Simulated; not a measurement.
Consider the energy of the planar defects of cell A: its excess over the perfect crystal divided by two times its cross-section, so a mean of the two. Reaction: 44 Rh (fcc) → cell A.

Cell A: a periodic cell of Rh (fcc, Fm-3m) with two planar defects parallel to (311), composition Rh44, 24.4 Å² in cross-section and 25.6 Å long, its in-plane vectors held at the host's; spin state with PBE: run without spin, k-point mesh 13×4×2.
```yaml
crystal:
  lattice:
    - [2.70958, 0.00000, 0.00000]
    - [0.00000, 8.98666, 0.00000]
    - [0.00000, 0.00000, 25.64670]
  atoms:
    - { symbol: Rh, position: [0.00000, 0.94433, 0.02274] }
    - { symbol: Rh, position: [0.00000, 0.49020, 0.11417] }
    - { symbol: Rh, position: [0.00000, 0.30806, 0.25032] }
    - { symbol: Rh, position: [0.00000, 0.12570, 0.38494] }
    - { symbol: Rh, position: [0.00000, 0.85376, 0.34029] }
    - { symbol: Rh, position: [0.00000, 0.67207, 0.47307] }
    - { symbol: Rh, position: [0.50000, 0.44433, 0.02274] }
    - { symbol: Rh, position: [0.50000, 0.26314, 0.16053] }
    - { symbol: Rh, position: [0.50000, 0.08086, 0.29515] }
    - { symbol: Rh, position: [0.50000, 0.80806, 0.25032] }
    - { symbol: Rh, position: [0.50000, 0.62570, 0.38494] }
    - { symbol: Rh, position: [0.50000, 0.99020, 0.11417] }
    - { symbol: Rh, position: [0.50000, 0.71673, 0.07240] }
    - { symbol: Rh, position: [0.50000, 0.53511, 0.20518] }
    - { symbol: Rh, position: [0.50000, 0.35376, 0.34029] }
    - { symbol: Rh, position: [0.50000, 0.17207, 0.47307] }
    - { symbol: Rh, position: [0.50000, 0.89862, 0.43130] }
    - { symbol: Rh, position: [0.00000, 0.21673, 0.07240] }
    - { symbol: Rh, position: [0.00000, 0.03511, 0.20518] }
    - { symbol: Rh, position: [0.00000, 0.76314, 0.16053] }
    - { symbol: Rh, position: [0.00000, 0.58086, 0.29515] }
    - { symbol: Rh, position: [0.00000, 0.39862, 0.43130] }
    - { symbol: Rh, position: [0.00000, 0.94456, 0.52274] }
    - { symbol: Rh, position: [0.00000, 0.39869, 0.61417] }
    - { symbol: Rh, position: [0.00000, 0.58083, 0.75032] }
    - { symbol: Rh, position: [0.00000, 0.76319, 0.88494] }
    - { symbol: Rh, position: [0.00000, 0.03513, 0.84029] }
    - { symbol: Rh, position: [0.00000, 0.21682, 0.97307] }
    - { symbol: Rh, position: [0.50000, 0.44456, 0.52274] }
    - { symbol: Rh, position: [0.50000, 0.62574, 0.66053] }
    - { symbol: Rh, position: [0.50000, 0.80803, 0.79515] }
    - { symbol: Rh, position: [0.50000, 0.08083, 0.75032] }
    - { symbol: Rh, position: [0.50000, 0.26319, 0.88494] }
    - { symbol: Rh, position: [0.50000, 0.89869, 0.61417] }
    - { symbol: Rh, position: [0.50000, 0.17215, 0.57240] }
    - { symbol: Rh, position: [0.50000, 0.35378, 0.70518] }
    - { symbol: Rh, position: [0.50000, 0.53513, 0.84029] }
    - { symbol: Rh, position: [0.50000, 0.71682, 0.97307] }
    - { symbol: Rh, position: [0.50000, 0.99027, 0.93130] }
    - { symbol: Rh, position: [0.00000, 0.67215, 0.57240] }
    - { symbol: Rh, position: [0.00000, 0.85378, 0.70518] }
    - { symbol: Rh, position: [0.00000, 0.12574, 0.66053] }
    - { symbol: Rh, position: [0.00000, 0.30803, 0.79515] }
    - { symbol: Rh, position: [0.00000, 0.49027, 0.93130] }
```

Reference: Rh (fcc, Fm-3m), 2 atoms in the cell, the relaxed perfect crystal repeated, atoms not moved again; spin state with PBE: run without spin, k-point mesh 13×4×31 on the run's own vectors.

Computed with an electronic-structure code (plane waves, PAW), the program's default PAW set, cutoff 420 eV, 500 eV for r2SCAN. The structures are at rest with PBE, within the held lattices; other levels are single points on them. Neutral cells; Fermi-Dirac smearing of at most 0.10 eV in the solids, energies taken to zero width. The lattices are those relaxed with PBE, so at other levels the solids can be strained, which adds to the spread. Larger cells are relaxed from a start prepared with the learned potential CHGNet, on a coarser mesh till forces fall under 0.03 eV/Å, which some starts already meet. A dispersion term (D3(BJ), or D4 for r2SCAN) was computed beside these levels and is taken off wherever the name lacks it. The PAW files were made for PBE and serve at the other functionals too. Space groups of crystals are read within 0.01 Å. No zero-point or thermal terms. No structure search was made; lower ones may exist. No correction for cell size. The meshes may leave some tens of mJ/m² unsettled. Cell A has symmetry Cmcm within 0.02 Å and got no random move, so less symmetric positions, which may lie lower, weren't tried. Values are rounded to 10 mJ/m².

**Question.** Predict the value from r2SCAN.

**Answer.** 520 mJ/m², for 44 Rh (fcc) → cell A.

**Question.** How does the value move with the functional?

**Answer.** 
```csv
Level,value (mJ/m²),less r2SCAN
PBE,490,-30
```

The levels shown span only 30 mJ/m², too little to tell them apart.

The program is a quantum-chemistry and plane-wave code.
